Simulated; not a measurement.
**Band gap of ZrO₂ (Pnma, No. 62, 12 atoms in the cell; start mp-755089; a hypothetical structure, less dense than the high-pressure cotunnite phase, which has the same space group) at several levels of theory**

No measured value is used here.

```tsv
level (code)	value (eV)
LDA	[?]
PBEsol	4.14
PBEsol+SOC	4.14 (indirect)
r²SCAN	4.74
r²SCAN+SOC	4.74 (indirect)
HSE06	5.86
HSE06+SOC	5.86 (indirect)
PBE0	[?]
```

### Question
What belongs in the gaps?

### Answer

- LDA, value (eV): 4.11
- PBE0, value (eV): 6.63

Computed values are for a static lattice. Spin–orbit coupling is included only where a level's name says +SOC; with heavier elements it mostly lowers gaps and can invert bands.  Values are at the PBEsol cell. Cutoffs and k meshes differ between the levels. The program's density-functional and Hartree–Fock values are scalar-relativistic unless marked +SOC, with PAW data made under PBE.

A start named mp-… is a Materials Project structure, which need not be a measured phase.
